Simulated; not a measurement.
Reference: ZnTe (F-43m), r2SCAN with spin-orbit coupling, rigid bands (plane waves, PAW); axes and stresses refer to this cell.

```xyz
2
Lattice="0.0000 3.0574 3.0574 3.0574 0.0000 3.0574 3.0574 3.0574 0.0000" Properties=species:S:1:pos:R:3 pbc="T T T"
Zn     3.0574     3.0574     3.0574
Te     1.5287     1.5287     1.5287
```

- hole conductivity mass = 0.48 mₑ
- electron conductivity mass = 0.117 mₑ
- band gap = 1.52 eV

**Question.** Change: hydrostatic pressure 2 GPa. What happens to hole conductivity mass, electron conductivity mass, band gap?

**Answer.** hole conductivity mass shrinks to 0.45 mₑ; electron conductivity mass grows to 0.125 mₑ; band gap goes up to 1.70 eV.

**Question.** Change: hydrostatic pressure 5 GPa. What happens to hole conductivity mass, electron conductivity mass, band gap?

**Answer.** hole conductivity mass decreases to 0.42 mₑ; electron conductivity mass goes up to 0.157 mₑ; band gap rises to 1.94 eV.

Masses are for dilute carriers at 300 K, harmonic means over directions unless an axis is named. Stresses and pressures are the targets of the relaxation.  The structure type is held under load, also where the real crystal would transform.
